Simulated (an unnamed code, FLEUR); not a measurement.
A FLEUR input for a self-consistent single point of Ba₃Sr (Fm-3m, 4 atoms in the cell) (DFT, LDA (Perdew-Zunger), all-electron FLAPW (FLEUR), scalar-relativistic valence):

Input of the input generator:

```
scf Ba3Sr
&input film=f /
-0.0000000000 9.5808472012 9.5808472012
9.5808472012 -0.0000000000 9.5808472012
9.5808472012 9.5808472012 -0.0000000000
1.0
1.0 1.0 1.0

4
56 0.2500000000 0.2500000000 0.2500000000
56 0.7500000000 0.7500000000 0.7500000000
56 0.5000000000 0.5000000000 0.5000000000
38 0.0000000000 0.0000000000 0.0000000000

&comp jspins=1 /
&exco xctyp='pz' /
&kpt div1=7 div2=7 div3=7 /
&end /
```

```xml
<?xml version="1.0" encoding="UTF-8" standalone="no"?>
<fleurInput fleurInputVersion="0.39">
   <comment>
      scf Ba3Sr                                                                                           
   </comment>
   <calculationSetup>
      <cutoffs Kmax="3.8" Gmax="11.4" GmaxXC="11.4" numbands="0"/>
      <scfLoop itmax="80" minDistance="0.00001" maxIterBroyd="40" imix="Anderson" alpha="0.05" precondParam="0.0" spinf="2.0"/>
      <coreElectrons ctail="T" frcor="F" kcrel="0" coretail_lmax="0"/>
      <xcFunctional name="pz" relativisticCorrections="F"/>
      <magnetism jspins="1"/>
      <soc l_soc="F" theta="0.0" phi="0.0" spav="F"/>
      <expertModes spex="0" secvar="F"/>
      <geometryOptimization l_f="T" forcealpha="1.0" forcemix="BFGS" epsdisp="0.00001" epsforce="0.00001"/>
      <ldaU l_linMix="F" mixParam="0.05" spinf="1.0"/>
   </calculationSetup>
   <cell>
      <bzIntegration valenceElectrons="40.0" mode="hist" fermiSmearingEnergy="0.00367493">
         <kPointListSelection listName="default-1"/>
         <!-- k-points included here -->
         <xi:include xmlns:xi="http://www.w3.org/2001/XInclude" href="kpts.xml"> </xi:include>
      </bzIntegration>
      <!-- symmetry operations included here -->
      <xi:include xmlns:xi="http://www.w3.org/2001/XInclude" href="sym.xml"> </xi:include>
      <bulkLattice scale="1.0">
         <bravaisMatrix>
            <row-1>    0.0000000000000000     9.5808472011999992     9.5808472011999992</row-1>
            <row-2>    9.5808472011999992     0.0000000000000000     9.5808472011999992</row-2>
            <row-3>    9.5808472011999992     9.5808472011999992     0.0000000000000000</row-3>
         </bravaisMatrix>
      </bulkLattice>
   </cell>
   <atomSpecies>
      <species name="Barium (Ba)" element="Ba" atomicNumber="56">
         <mtSphere radius="2.68" gridPoints="925" logIncrement="0.014"/>
         <atomicCutoffs lmax="10" lnonsphr="8"/>
         <electronConfig flipSpins="F">
            <coreConfig>(1s1/2) (2s1/2) (2p1/2) (2p3/2) (3s1/2) (3p1/2) (3p3/2) (4s1/2) (3d3/2) (3d5/2) (4p1/2) (4p3/2) (4d3/2) (4d5/2)</coreConfig>
            <valenceConfig>(5s1/2) (5p1/2) (5p3/2) (6s1/2)</valenceConfig>
         </electronConfig>
         <energyParameters s="6" p="6" d="5" f="4"/>
         <lo type="SCLO" l="0" n="5" eDeriv="0"/>
         <lo type="SCLO" l="1" n="5" eDeriv="0"/>
      </species>
      <species name="Strontium (Sr)" element="Sr" atomicNumber="38">
         <mtSphere radius="2.68" gridPoints="925" logIncrement="0.014"/>
         <atomicCutoffs lmax="10" lnonsphr="8"/>
         <electronConfig flipSpins="F">
            <coreConfig>(1s1/2) (2s1/2) (2p1/2) (2p3/2) (3s1/2) (3p1/2) (3p3/2) (3d3/2) (3d5/2)</coreConfig>
            <valenceConfig>(4s1/2) (4p1/2) (4p3/2) (5s1/2)</valenceConfig>
         </electronConfig>
         <energyParameters s="5" p="5" d="4" f="4"/>
         <lo type="SCLO" l="0" n="4" eDeriv="0"/>
         <lo type="SCLO" l="1" n="4" eDeriv="0"/>
      </species>
   </atomSpecies>
   <atomGroups>
      <atomGroup species="Barium (Ba)">
         <relPos label="                   1">1.000/4.000 1.000/4.000 1.000/4.000</relPos>
         <relPos label="                   2">-1.000/4.000 -1.000/4.000 -1.000/4.000</relPos>
         <force calculate="T" relaxXYZ="TTT"/>
      </atomGroup>
      <atomGroup species="Barium (Ba)">
         <relPos label="                   3">1.000/2.000 1.000/2.000 1.000/2.000</relPos>
         <force calculate="T" relaxXYZ="TTT"/>
      </atomGroup>
      <atomGroup species="Strontium (Sr)">
         <relPos label="                   4">.0000000000 .0000000000 .0000000000</relPos>
         <force calculate="T" relaxXYZ="TTT"/>
      </atomGroup>
   </atomGroups>
   <output dos="F" band="F" slice="F">
      <checks vchk="F" cdinf="F"/>
      <bandDOS minEnergy="-.5*Htr" maxEnergy="0.5*Htr" sigma="0.015" storeEVData="T"/>
      <vacuumDOS vacdos="F" integ="F" star="F" nstars="0" locx1="0.0" locy1="0.0" locx2="0.0" locy2="0.0" nstm="0" tworkf="0.0"/>
      <unfoldingBand unfoldBand="F" supercellX="1" supercellY="1" supercellZ="1"/>
      <plotting iplot="0" polar="F">
         <plot TwoD="T" vec1="  1.0  0.0  0.0" vec2="  0.0  1.0  0.0" vec3="  0.0  0.0  1.0" zero="  0.0  0.0  0.0" file="plot"/>
      </plotting>
      <chargeDensitySlicing numkpt="0" minEigenval="0.0" maxEigenval="0.0" nnne="0" pallst="F"/>
      <specialOutput eonly="F"/>
      <magneticCircularDichroism mcd="F" energyLo="-10.0" energyUp="0.0"/>
   </output>
  <!-- We include the file relax.xml here to enable relaxations (see documentation) -->
  <xi:include xmlns:xi="http://www.w3.org/2001/XInclude" href="relax.xml"> <xi:fallback/> </xi:include>
</fleurInput>
```

Problem. Write the same calculation as an input for the unnamed code.

Solution. This is the input that was run; spellings and numerical settings could be chosen otherwise.

Unnamed-code input:
```yaml
crystal:
  lattice:
    - [0.000000, 5.069966, 5.069966]
    - [5.069966, 0.000000, 5.069966]
    - [5.069966, 5.069966, 0.000000]
  atoms:
    - { symbol: Ba, position: [0.250000, 0.250000, 0.250000] }
    - { symbol: Ba, position: [0.750000, 0.750000, 0.750000] }
    - { symbol: Ba, position: [0.500000, 0.500000, 0.500000] }
    - { symbol: Sr, position: [0.000000, 0.000000, 0.000000] }
kpoints:
  mp_grid: { grid: [7, 7, 7] }
hamiltonian:
  xc: lda
  pseudopotentials: { paw: { folder: ./paw }, kind: paw }
scf:
  occupations: { method: fermi_dirac, width: 0.0073 Ry }
output:
  forces: true
  eigenvalues: true
  stress: true
```

Basis, cutoffs, solver keys and any potentials are the target program's own. This input uses DFT, LDA (PW92), plane waves, PAW files made with PBE. LDA parametrisations can differ slightly between programs. The width in Ry is rounded to four decimals.

The starting cell comes from a database of computed structures (which also holds hypothetical and non-ambient phases and stackings), without a prior relaxation at this level. Its lattice was rescaled by a random factor within 2.5 % of one.
